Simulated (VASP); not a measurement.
# BAs: stress against strain

BAs (zinc blende, F-43m, 13.707 Å³/atom and stress up to 0.01 GPa in the relaxed cell, cube axes along x, y and z) under an equal strain ε along x and y, with z held. r2SCAN in VASP (plane waves, PAW), 600 eV, 12×12×12 Γ-centred mesh, Gaussian smearing 0.05 eV; ions are relaxed, or left where forces stay under 0.02 eV/Å, within the symmetry of each cell. Stress is positive for a compressed cell.

Here s stands for strain and y for stress xx.

| strain (%) | stress xx (GPa) |
|---|---|
| -3.00 | ? |
| -1.50 | 5.76 |
| -1.00 | 3.76 |
| -0.50 | 1.84 |
| 0.00 | 0.01 |
| 0.50 | -1.75 |
| 1.00 | -3.42 |
| 1.50 | -5.02 |

Task: Using a straight line, estimate the missing y at s = -3.00 from the other rows, showing the fit.

Result: Means: s 0, y 0.169. About the means, the sum of products is -25.145 and the sum of squares of s is 7.0000; the slope is their ratio. Least squares gives y = 0.169 - 3.5921·s. Residuals (row less fit): 0.203, -0.001, -0.125, -0.159, -0.123, 0.003, 0.199; standard error 0.165 (degrees of freedom: 5). The slope gives the elastic constants C11 + C12 = 359 ± 6 GPa (± standard error of the fit, which holds the terms cut off). At the withheld row, y = 0.169 - 3.5921 × (-3.0) = 10.945 GPa. The calculation gives 12.31 GPa, 1.365 GPa above the prediction (7.9 % of the range of y in the table). The row lies outside the fitted rows, so this is an extrapolation. From the scatter of the fitted rows alone, a prediction at this place has a standard error of 0.258 GPa, so the miss is 5.3 times that.

A polynomial of degree 2 through the 12 other runs of the series gives 12.25 there, so most of the miss is curvature that the fit leaves out. Rows are the converged runs of the series near zero and its far end, less any whose ions stayed unrelaxed beside relaxed ones; series whose fitted rows scatter by over a few per cent of the range, as at a crossing or softening among them, aren't shown in this form. Most that stay on the fit to the last digits aren't either.
